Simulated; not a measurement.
Starting structure for a constructed model of the (0001) surface of hcp Ti, (√3x√3)R30° layer of O, one a cell, on the site that continues the host's stacking (bottom of the slab: a bare face, its two planes held).

```xyz
19
Lattice="4.4080 2.5449 0.0000 -4.4080 2.5449 0.0000 0.0000 0.0000 29.5000" Properties=species:S:1:pos:R:3 pbc="T T T"
Ti     1.4693     0.8483     8.1010
Ti     0.0000     3.3932     8.1010
Ti    -1.4693     0.8483     8.1010
Ti     0.0000     1.6966    10.4268
Ti     2.9386     1.6966    10.4268
Ti    -2.9386     1.6966    10.4268
Ti     1.4693     0.8483    12.7526
Ti     0.0000     3.3932    12.7526
Ti    -1.4693     0.8483    12.7526
Ti     0.0000     1.6966    15.0783
Ti     2.9386     1.6966    15.0783
Ti    -2.9386     1.6966    15.0783
Ti     1.4693     0.8483    17.4041
Ti     0.0000     3.3932    17.4041
Ti    -1.4693     0.8483    17.4041
Ti     0.0000     1.6966    19.7299
Ti     2.9386     1.6966    19.7299
Ti    -2.9386     1.6966    19.7299
O      1.4693     0.8483    21.3990
```

Computed with PBE (plane waves to 420 eV, PAW).

Set-up: 19 atoms, 13.3 Å thick at the start; mesh 9x9x1; 0.1 eV smearing; dipole correction on; 6 atoms held, the rest relaxed; held to the start's symmetry, so lower structures may exist; no spin, no spin-orbit, no U. Held atoms (counted from 1): 1, 2, 3, 4, 5, 6.

Q: Which atoms move most when this structure relaxes, how far, and what energy is gained?

A: the energy falls by 2.13 eV. It is one candidate, not shown to be the stable structure of the face. Moves over a fifth of the largest (Å, atoms counted from 1):

```
atom    Δx    Δy     Δz
----  ----  ----  -----
O19   0.00  0.00  -0.57
```

Path of the relaxation:

```csv
step,E − E_final (eV),largest force component (eV/Å)
1,2.126,4.818
2,0.778,3.727
3,0.109,0.900
4,0.018,0.171
5,0.007,0.124
6,0.000,0.013
7,0.000,0.013
```
